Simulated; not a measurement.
The (111)A surface of zinc-blende InP, In-terminated, 2x2 with 2 H on 4 top atoms (bottom of the slab: 3 H on 4 bottom sites)

Level of theory: PBE (plane waves to 420 eV, PAW).

Slab: 37 atoms, 14.4 Å thick at the start with caps and adatoms; k 3x3x1, smearing 0.025 eV, dipole-corrected; 8 atoms held, the rest relaxed; no symmetry held; spin-polarised, ending with about 0.8 μB a cell, a value that depends on the mesh; orders that need a larger cell were not tried, no spin-orbit, no U. The slab shows no gap on its mesh. It is one candidate, not shown to be the stable structure of the face.

```
Item                                             Result
-----------------------------  ------------------------
work function of the top face                   4.43 eV
energy released by relaxation                   0.82 eV
cost                           roughly 110 core-minutes
```
